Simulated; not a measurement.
Starting structure for a constructed model of the (100) surface of fcc Pt, a layer of Re in place of the second plane (bottom of the slab: a bare face, its two planes held).

```
CELL_PARAMETERS angstrom
      2.80721     0.00000     0.00000
      0.00000     2.80721     0.00000
      0.00000     0.00000    26.50000
ATOMIC_POSITIONS crystal
  Pt 0.50000 0.50000 0.30934
  Pt 0.00000 0.00000 0.38425
  Pt 0.50000 0.50000 0.45915
  Pt 0.00000 0.00000 0.53406
  Re 0.50000 0.50000 0.61236
  Pt 0.00000 0.00000 0.69066
```

Calculation: PBE (plane waves to 420 eV, PAW).

Set-up: 6 atoms, 10.1 Å thick at the start (thin: gaps and levels are the slab's own); mesh 13x13x1; 0.1 eV smearing; dipole correction on; 2 atoms held, the rest relaxed; start symmetry kept, larger cells not searched; no spin, no spin-orbit, no U. Held atoms (counted from 1): 1, 2.

Q: Which atoms move most when this structure relaxes, how far, and what energy is gained?

A: the energy falls by 0.56 eV. It is one candidate, not shown to be the stable structure of the face. Moves over a fifth of the largest (Å, atoms counted from 1):

```csv
atom,Δx,Δy,Δz
Pt6,0.00,0.00,-0.37
Pt4,0.00,0.00,0.11
Re5,0.00,0.00,-0.10
```

Path of the relaxation:

```
step  E − E_final (eV)  largest force component (eV/Å)
----  ----------------  ------------------------------
1                0.560                           2.176
2                0.052                           0.551
3                0.002                           0.154
4                0.000                           0.008
5                0.000                           0.008
```
